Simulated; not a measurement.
System: rutile NiF2. Method: LDA (hard PAW).

Numerical settings: plane-wave cutoff 1050 eV, 8×8×12 k mesh (along the axes of the cell as run), Fermi–Dirac smearing 0.05 eV, magnetic order afm, spin-polarised with opposed moments.

Cell (relaxed at this level):

```
NiF2
1.0
    4.54723     0.00000     0.00000
    0.00000     4.54723     0.00000
    0.00000     0.00000     2.99162
Ni F
2 4
Cartesian
  0.00000   0.00000   0.00000
  2.27362   2.27362   1.49581
  1.37364   1.37364   0.00000
  3.17359   3.17359   0.00000
  0.89997   3.64726   1.49581
  3.64726   0.89997   1.49581
```

Task: Predict the band gap.

Result: 
- band gap: 0.79 eV (on the SCF k mesh)

Note: the magnetic order was assumed, not searched for or taken from measurement; the volume lies 7 % below that of the published cell.

It cost very roughly 19 core-minutes of CPU time.

The program is a first-principles code.
